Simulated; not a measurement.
NbSi2 under a change: Si on a Nb site (antisite)

Take an 18-atom supercell of NbSi2 (space group P6_222, No. 180; a = 4.767 Å, c = 6.576 Å) at its relaxed geometry as the base.

Perturbation: a neutral Si on a Nb site (antisite), atoms relaxed at fixed cell, starting from a slightly rattled geometry.

Calculations: PBEsol, no SOC. Γ-centred 4×7×5 mesh, Fermi–Dirac width 0.05 eV.

```tsv
quantity	base	changed	shift
pressure	0.0 GPa	0.3 GPa	+0.3 GPa
largest displacement of a host atom from its site in the perfect cell	–	0.37 Å	–
```

The cell is small, so the values are those of an ordered compound at a high defect concentration; dilute-limit values will differ. The final runs are not spin-polarised. The defect cell, Nb5Si13, has an odd electron count. The defect cell is not spin-polarised.
